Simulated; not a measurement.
A working input for V (Im-3m, 1 atom in the cell) (DFT, PBE, plane waves, PAW files):

Input:
```yaml
# V
crystal:
  lattice:
    - [-1.47628800, 1.47628800, 1.47628800]
    - [1.47628800, -1.47628800, 1.47628800]
    - [1.47628800, 1.47628800, -1.47628800]
  atoms:
    - { symbol: V, position: [0.00000000, 0.00000000, 0.00000000] }
kpoints:
  mp_grid: { grid: [16, 16, 16] }
hamiltonian:
  xc: pbe
  pseudopotentials: { paw: { folder: ./paw }, kind: paw }
scf:
  occupations: { method: methfessel_paxton, width: 0.01 Ry }
output:
  forces: true
  eigenvalues: true
  stress: true
```

The run converged in 7 iterations: free energy E − TS (on the zero of these files) -2912.3937 eV; Fermi level (on the code's own zero) 17.46 eV; pressure 8.90 GPa. Each of these slips is then made, one at a time:

(1)
```diff
-  mp_grid: { grid: [16, 16, 16] }
+  mp_grid: { grid: [1, 1, 1] }
```

(2)
```diff
+  max_iter: 4
```

(3)
```diff
-    - [-1.47628800, 1.47628800, 1.47628800]
-    - [1.47628800, -1.47628800, 1.47628800]
-    - [1.47628800, 1.47628800, -1.47628800]
+    - [-2.78978000, 2.78978000, 2.78978000]
+    - [2.78978000, -2.78978000, 2.78978000]
+    - [2.78978000, 2.78978000, -2.78978000]
```

**Question.** What happens in each case?

**Answer.** 
(1) A single k-point for a small metallic cell. The run converged in 5 iterations without an error; against the sound input the free energy falls by 1.57 eV/atom and the pressure goes from 8.90 to 137.9 GPa.

(2) An iteration limit that is too low. The run ended unconverged after 4 iterations.
```
did not converge after 4 iterations: dr2 = 8.63e-4 (threshold 1.00e-7), under the density mixer `msr1`, which `scf.mixing.algorithm: auto` chose by the deck's other keys (type `scf.mixing.algorithm: msr1` to keep it); raise `scf.max_iter`, which need not help a stalled SCF, or adjust the mixing (`scf.mixing`) or, under a smearing, its width (`scf.o [...]
```

(3) Cell lengths in the wrong unit (bohr against Å). The run converged in 9 iterations without an error; against the sound input the free energy rises by 7.07 eV/atom and the pressure goes from 8.90 to -4.41 GPa.

The starting cell comes from a database of computed structures (which also holds hypothetical and non-ambient phases and stackings), without a prior relaxation at this level. Its lattice was rescaled by a random factor within 2.5 % of one. Spin polarisation is off. In the base run, with a pressure of about 9 GPa the cell is away from its equilibrium volume at this level. The program's pressure includes its estimate of the finite-basis (Pulay) stress.

Left out of this page: 3 runs of the series outside the window shown, repeating another row's setting, or not comparable.
